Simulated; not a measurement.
Element substitutions in MnSi

The reference is MnSi (space group P2_13, No. 198; a = 4.4704 Å; ferromagnetic).

Each row replaces one element on all its sites; cell and atoms are relaxed.

Method: PBEsol (PAW; 420 eV plane waves; no spin-orbit coupling).

```json
[
 {"case": "base", "shortest interatomic distance": "225.9 pm", "space group": "P2_13 (No. 198)"},
 {"case": "Si → Hg", "shortest interatomic distance": "[?]", "space group": "P2_13 (No. 198)"},
 {"case": "Si → Mg", "shortest interatomic distance": "272.9 pm", "space group": "P2_13 (No. 198)"},
 {"case": "Mn → Sn", "shortest interatomic distance": "278.9 pm", "space group": "Fm-3m (No. 225)"}
]
```

Some entries are withheld; estimate them.


- Si → Hg, shortest interatomic distance: 276.3 pm

The magnetic state is the one reached from the starting moments; lower states were not searched for. A substituted structure can be a hypothetical phase: it was relaxed in the symmetry of its start and not tested for stability.
